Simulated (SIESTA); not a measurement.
## Several settings converged on InSb (R3m, 2 atoms in the cell)

```
CELL_PARAMETERS angstrom
      0.00000     3.23028     3.23028
      3.23028     0.00000     3.23028
      3.23028     3.23028     0.00000
ATOMIC_POSITIONS crystal
  In 0.00447 0.00447 0.00447
  Sb 0.25000 0.25000 0.25000
```

Base method: LDA PW92, numerical atomic orbitals TZP, PseudoDojo LDA standard norm-conserving potentials (rewritten from UPF to PSML) in SIESTA.

Base settings: XC.functional = LDA; XC.authors = PW92; potentials = PseudoDojo LDA standard; PAO.BasisSize = TZP; PAO.EnergyShift = 0.005 Ry; MeshCutoff = 300 Ry; kgrid.MonkhorstPack = 3 3 3; OccupationFunction = FD; ElectronicTemperature = 116.05 K; MaxSCFIterations = 150.

**The cutoff of the real-space grid**

The second cell is the first with its lattice scaled by 0.98.

The k-point mesh stays at the base's, so the ladder's end is converged at best in this setting alone.

Only quantities that move along the ladder and can be compared are tabulated.

| MeshCutoff | free energy less the last step's (meV/atom) | energy of the compressed cell less the first (meV/atom) | largest difference of a force vector from the last step's (eV/Å) |
|---|---|---|---|
| 105 Ry (114 Ry used) | -1.58 | 39.29 | 0.012 |
| 165 Ry (179 Ry used) | 0.00 | 38.89 | 0.003 |
| 180 Ry (203 Ry used) | 0.04 | 38.86 | 0.002 |
| 240 Ry (257 Ry used) | 0.00 | 38.94 | 0.000 |
| 300 Ry (318 Ry used) | -0.01 | 38.94 | 0.003 |
| 450 Ry (458 Ry used) | 0.00 | 38.94 | 0.000 |
| 525 Ry (579 Ry used) | 0.00 | 38.91 | 0.000 |
| 600 Ry (715 Ry used) | 0.01 | 38.90 | 0.000 |
| 720 Ry (814 Ry used) | 0.00 | 38.93 | 0.000 |

Coarsest MeshCutoff that holds the free energy within 1 meV/atom of the last step, with all finer ones: 165 Ry (179 Ry used); the step before is off by 1.6 meV/atom.

Coarsest MeshCutoff that holds the energy of the compressed cell less the first within 0.2 meV/atom of the last step, with all finer ones: 165 Ry (179 Ry used); the step before is off by 0.36 meV/atom.

Coarsest MeshCutoff that holds the forces within 0.01 eV/Å of the last step, with all finer ones: 165 Ry (179 Ry used); the step before is off by 0.012 eV/Å.

The energy difference between the two cells stays within 1 meV/atom of the last step's from 105 Ry on, the total only from 165 Ry on: much of the error is common to both cells and cancels.

**The setting basis size**

Level: DFT, LDA PW92, numerical atomic orbitals TZDP, PseudoDojo LDA standard norm-conserving potentials (rewritten from UPF to PSML).

Moved along: PAO.BasisSize.

The second cell is the first with its lattice scaled by 0.98.

The k-point mesh stays at the base's, so the ladder's end is converged at best in this setting alone.

The sets are ordered by size and need not be nested.

Only quantities that move along the ladder and can be compared are tabulated.

```tsv
basis (functions)	energy of the compressed cell less the first (meV/atom)	pressure (GPa)	largest difference of a force vector from the last step's (eV/Å)
SZ (18)	66.18	4.03	0.098
DZ (26)	40.41	1.49	0.005
SZP (28)	53.45	2.97	0.043
DZP (36)	40.78	1.63	0.012
TZP (44)	38.94	1.46	0.012
TZDP (54)	39.35	1.45	0.000
```

Coarsest basis (functions) that holds the forces within 0.02 eV/Å: not settled: the last two steps still differ by 0.012 eV/Å, over half the tolerance, so the ladder does not show it.

Coarsest basis (functions) that holds the energy of the compressed cell less the first within 2 meV/atom of the last step, with all finer ones: DZP (36); the step before is off by 14 meV/atom.

Coarsest basis (functions) that holds the pressure within 0.5 GPa of the last step, with all finer ones: DZP (36); the step before is off by 1.5 GPa.

On the base run: the starting cell has typed, rounded lattice constants, without a prior relaxation at this level. Its lattice was rescaled by up to half a per cent. One atom was moved a little off its site on purpose. Values carry the incompleteness of an atom-centred basis. The run gives no clean gap (levels at the Fermi energy touch, overlap or are partly filled at this smearing), which alone does not show that the compound is a metal. Without a gap this k-point mesh is coarse (it stands for a supercell whose shortest vector is 14 Å).

Left out of this page: 8 runs of the series outside the window shown, repeating another row's setting, or not comparable.
